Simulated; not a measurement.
Structure of amorphous In30O45 (periodic cell): The frame is taken from the quench, at a set temperature of 300 K (mean kinetic temperature of the stretch 325 K), run with the CHGNet potential and a short-range wall. O atoms were pushed apart under 1.9 Å during the dynamics, to hinder bonds among them. The volume is set by the preparation, not predicted. It is a model cell: composition and starting density were chosen by hand, and all elements were melted together. Levels lie close to the Fermi energy in this frame, and no moments were tried. The stretch lasted under a few ps.

```xyz
75
Lattice="10.2096 0.0000 0.0000 0.0000 10.2096 0.0000 0.0000 0.0000 10.2096" Properties=species:S:1:pos:R:3 pbc="T T T"
In     4.1154     0.6283    10.1005
In     1.5271     9.1881     1.1958
In     5.2730     7.6012     4.7255
In     4.6882     0.7621     6.2776
In     9.8299     3.9493     7.9379
In     8.0738     1.8589     6.2657
In     6.6694     8.8888     8.4194
In     5.1537     3.7538     4.8903
In     2.1400     8.3825     4.3455
In     7.5363     5.8340     9.9178
In     4.3878     5.1723     8.6279
In     2.7284     5.6065     2.4439
In     7.7485     5.9829     3.0478
In     4.9646     7.5947     0.9660
In     7.0403     2.4840     9.1442
In     5.7815     0.6922     2.9972
In     1.9191     2.2598     6.5964
In    10.0290     0.6130     3.7991
In     7.3542     5.6590     6.5568
In     0.4165     6.7159     9.6751
In     8.4526     8.4463     5.1504
In     0.0346     4.6563     4.6677
In     2.5570     5.8798     6.2356
In     8.0654     8.7716     1.4999
In     2.7384     8.6765     7.9770
In     9.9180     0.3857     9.1459
In     5.5660     3.8726     1.5988
In     9.7375     3.6115     1.1935
In     2.5507     2.2586     3.1947
In     2.4831     3.1494    10.1499
O      3.5415     2.3481     5.1059
O      6.6359     4.5883     8.3467
O      3.7948     4.8194     0.3895
O      1.6392     6.2373     4.3271
O      7.5848     3.9363     0.6009
O      2.5408     0.2064     6.8525
O      2.6660     6.5523     8.2780
O      6.2534     5.6191     4.6388
O      1.4507     6.9544     1.3764
O      1.6427     3.6828     1.9434
O      6.9899     7.8839     6.5367
O      6.0818     9.4675     1.3729
O      7.3050     8.0675     3.4999
O      3.1189     3.2976     8.1568
O      5.3636     9.7807     4.7275
O      3.5149     7.8681     5.9431
O      4.4775     5.1760     6.5066
O      9.6948     9.9828     1.7755
O      5.9000     2.4461     6.3777
O      2.0211     0.9822    10.0360
O     10.0709     1.7982     7.4299
O      0.2086     9.2290     5.1858
O      8.9413     6.3765     5.0366
O      0.7104     4.3993     9.7777
O      6.2647     2.7731     3.3141
O      9.1863     2.1333     9.9891
O      1.9946    10.0574     3.0725
O      8.8355     6.7649     1.0397
O      8.5681     3.8784     6.0756
O      5.7657     7.1149     9.2771
O      6.1690     6.0013     1.5273
O      0.8926     8.7757     9.2401
O      8.0821     0.5411     4.5941
O      5.2248     2.4972    10.1602
O      3.9478     7.5080     3.0241
O      1.1794     4.3520     6.4370
O      3.4586     8.7474     0.1660
O      8.4390     9.1219     9.6451
O      8.9836     4.2826     3.0085
O      4.0355     1.2500     2.0636
O      7.4541     0.7380     7.9849
O      3.9521     4.2865     3.0841
O      9.0552     6.0388     8.3863
O      0.7694     2.4514     4.4965
O      4.7783     9.8972     8.2813
```

The numbers are results of PBE, scalar-relativistic without spin-orbit coupling (plane waves to 420 eV, PAW), not measurements. Sampling: the zone centre alone; Fermi-Dirac width 0.02 eV; no spin polarisation. One k-point is coarse where levels lie close to the Fermi energy, as here: forces can move by some tenths of an eV/Å on a denser mesh.

Q: What static pressure (without the ions' kinetic part) does the frame have on this sampling and cutoff?

A: -1.2 kbar

Q: Which atoms bear the largest forces, and how large is the r.m.s. force component?

A: In12 (3.66 eV/Å along [-0.49, 0.77, -0.40]), O72 (3.19 eV/Å along [0.59, -0.67, 0.45]), In14 (1.79 eV/Å along [-0.52, 0.45, 0.73]), In21 (1.66 eV/Å along [0.80, 0.54, 0.26]), In6 (1.44 eV/Å along [-0.61, -0.56, -0.56]), O49 (1.41 eV/Å along [0.94, -0.30, 0.16]), In25 (1.34 eV/Å along [0.65, 0.20, 0.74]), O68 (1.30 eV/Å along [-0.73, -0.40, -0.55]). The r.m.s. component is 0.60 eV/Å.
